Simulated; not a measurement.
**The (111) surface of silicon, Ge on all surface atoms, no caps (bottom of the slab: built like the top, H on every dangling bond, free)**

Computed with PBE (plane waves to 420 eV, PAW).

Set-up: 36 atoms, 11.7 Å thick at the start with caps and adatoms (thin: gaps and levels are the slab's own); mesh 5x5x1; 0.025 eV smearing; dipole correction on; 8 atoms held, the rest relaxed; symmetry of the start imposed; no spin (no spin-polarised run to compare, though such a face may carry moments), no spin-orbit, no U. The slab shows no gap on its mesh. In PBE it is, or lies within 0.01 eV a 1x1 cell of, the lowest of the 2 structures of its composition computed so far; subsurface sites and larger cells were not tried.

```yaml
work_function_of_the_top_face: 4.56 eV
energy_released_by_relaxation: 0.059 eV
cost: very roughly 7 core-minutes
```
